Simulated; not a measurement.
Consider Y in the hcp (Mg type) structure (space group P6_3/mmc, No. 194; a = 3.594 Å, c = 5.610 Å; relaxed with 0.1 eV smearing).

Structures relaxed with PBEsol, PAW, 420 eV (no SOC).

Base:

Simulated powder pattern, Mo Kα, λ = 0.71073 Å (kinematic, ideal powder, no thermal factors, no anomalous dispersion; the 10 strongest lines at most, above 2 %, up to 2θ = 40°):

```
2θ (°)  I/Imax (%)    hkl
------  ----------  -----
13.11           23  (100)
14.56           24  (002)
15.00          100  (101)
19.64           16  (102)
22.81           21  (110)
25.62           23  (103)
27.16           25  (112)
27.41           19  (201)
35.95           16  (211)
37.50          9.2  (114)
```

Now apply this change: every lattice vector is stretched by 2.00 %, atoms relaxed at fixed cell.

Question: Where do the lines fall after the change?

Answer: 
Simulated powder pattern, Mo Kα, λ = 0.71073 Å (kinematic, ideal powder, no thermal factors, no anomalous dispersion; the 10 strongest lines at most, above 2 %, up to 2θ = 40°):

```tsv
2θ (°)	I/Imax (%)	hkl
12.85	23	(100)
14.27	24	(002)
14.71	100	(101)
19.25	16	(102)
22.36	22	(110)
25.11	23	(103)
26.62	26	(112)
26.87	19	(201)
35.22	16	(211)
36.73	9.4	(114)
```

The indices refer to the base's conventional cell; one index is shown for lines that coincide.

The changed cell carries an imposed strain; the base is relaxed. No phonon test of stability was made. The final runs are not spin-polarised.
